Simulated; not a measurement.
Consider BP in the zinc blende structure (space group F-43m, No. 216).

```
CELL_PARAMETERS angstrom
      0.00000     2.26828     2.26828
      2.26828     0.00000     2.26828
      2.26828     2.26828     0.00000
ATOMIC_POSITIONS crystal
  P  0.75000 0.75000 0.75000
  B  0.00000 0.00000 0.00000
```

The values are results of r2SCAN, PAW, 500 eV (without spin-orbit coupling), not measurements.

Base values:

| Quantity | Value |
|---|---|
| Gap between the host's bands | 1.41 eV |
| Gap character | indirect, Γ → a point along ⟨100⟩, about 1.1 Å⁻¹ from Γ |

One thing is altered: electron doping at 1.5×10^21 cm⁻³ (0.0350 per cell), with a uniform compensating background at fixed cell and a 300 K Fermi–Dirac width.

**Question.** What happens to the gap between the host's bands?

**Answer.** The gap between the host's bands decreases by 0.01 eV to 1.40 eV.

**Question.** Predict the new gap character.

**Answer.** The gap character remains indirect, Γ → a point along ⟨100⟩, about 1.1 Å⁻¹ from Γ.

**Question.** How does this affect the Fermi level from band edge?

**Answer.** The Fermi level relative to the doped band's edge (positive inside the band; to 0.05 eV) comes out as +0.35 eV.

Charged cell with a jellium background: band edges are those of the host's band count, energies are not comparable with the neutral cell, and many-body gap narrowing is missing. No phonon test of stability was made.
